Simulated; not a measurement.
Take TeO$_{2}$ (space group P2_12_12_1, No. 19) as the base.

```xyz
12
Lattice="4.8438 0.0000 0.0000 0.0000 4.8471 0.0000 0.0000 0.0000 7.7064" Properties=species:S:1:pos:R:3 pbc="T T T"
Te     3.4865     2.2769     4.8163
Te     3.7793     2.5702     0.9631
Te     1.3574     4.7004     6.7433
Te     1.0645     0.1467     2.8901
O      0.5372     1.2701     1.4754
O      1.8848     3.5770     5.3286
O      4.3067     3.6936     2.3778
O      2.9591     1.1535     6.2311
O      4.7829     0.6725     4.3039
O      2.4828     4.1746     0.4507
O      0.0609     3.0960     7.2557
O      2.3610     1.7511     3.4025
```

Cartesian axes are those of the cell as printed.

Computed with r2SCAN, PAW, 500 eV (no spin-orbit coupling), earlier PAW set.

Base values:

| Property | Value |
|---|---|
| Band gap | 3.52 eV |
| Smallest direct gap | 3.56 eV |
| Pressure | 0.00 GPa |
| Gap character | indirect, k = (1/3, 0, 0) in the run's primitive reciprocal basis → k = (0.167, 0.167, 0) in the run's primitive reciprocal basis |

Modification: uniaxial strain ε_yy = +2.56 %, all other strain components held at zero; the atoms relax in the strained cell.

**Question.** What happens to the band gap?

**Answer.** The band gap shrinks by 0.08 eV (3.52 eV → 3.44 eV).

**Question.** What does the calculation give for the smallest direct gap after the change?

**Answer.** The smallest direct gap falls by 0.05 eV (3.56 eV → 3.51 eV).

**Question.** Estimate the effect on the pressure.

**Answer.** The pressure (mean of the normal stresses, compression positive) goes from zero to -0.90 GPa.

**Question.** What happens to the energy relative to the base?

**Answer.** The energy rises by 1.6 meV/atom.

**Question.** Estimate the effect on the gap character.

**Answer.** The gap character goes from indirect, k = (1/3, 0, 0) in the run's primitive reciprocal basis → k = (0.167, 0.167, 0) in the run's primitive reciprocal basis to indirect, Γ–X (60 % along) → k = (0.167, 1/3, 0) in the run's primitive reciprocal basis.

Spin-orbit coupling, missing from the scalar runs, can matter with Te. Whether these cells are dynamically stable was not tested.
